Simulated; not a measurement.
spinel MgAl2O4: the defect Al vacancy (V_Al)

These are PBE, PAW (plane waves to 420 eV) values and carry that method's errors. A 1×1×1 supercell of 56 sites was used; the energies come from a 2×2×2 Γ-centred sampling of its zone. Site at the start: the Al site. Charged cells carry a point-charge image correction with potential alignment at far atoms. Dielectric constants: PBE linear response of the host. Finite-size and sampling errors can reach tenths of an eV here.  Charges above −3 leave holes on oxygen, which PBE tends to spread over several atoms where they may localise on single ones, so their symmetry, moves and spin splittings may differ at levels that localise holes. Spin–orbit coupling is left out. Each state is the lowest found from its start.

| charge | moment (μB) | point group | largest move off a lattice site (Å) | image correction with alignment (eV) | above the lowest spin state (eV) |
|---|---|---|---|---|---|
| +1† | 4.0 | – | 0.21 | -0.21 | 0.00 |
| +1† | not spin-polarised | – | 0.24 | -0.32 | 0.57 |
| 0† | 3.0 | – | 0.22 | 0.00 | 0.00 |
| 0† | 3.0 | – | 0.22 | 0.00 | 0.00 |
| −1 | 2.0 | D3d | 0.23 | 0.63 | 0.00 |
| −1† | not spin-polarised | – | 0.24 | 0.66 | 0.23 |
| −2† | 1.0 | – | 0.26 | 1.71 | 0.00 |
| −2† | 1.0 | – | 0.26 | 1.71 | 0.00 |
| −3 | not spin-polarised | D3d | 0.28 | 3.25 | 0.00 |

† Not settled in this cell, so no level is given: charge +1: a large or scattered potential alignment; charge 0: a level filled in part; charge −2: a level filled in part. Of charge −1, only the state without spin polarisation is unsettled.

Point groups are those of the whole cell at tolerances of 0.03 and 0.1 Å ("near" where only the looser one holds); none is given for unsettled states.

Starting moments that weren't kept: charge +1 began with 2 μB and ended with 4.0; charge 0 began with 1 μB and ended with 3.0; charge −2 began with 3 μB and ended with 1.0.

Flagged in the runs: a doubtful potential alignment, a host whose relaxation on this sampling wasn't shown to rest.

All states together cost roughly 50 core-minutes.
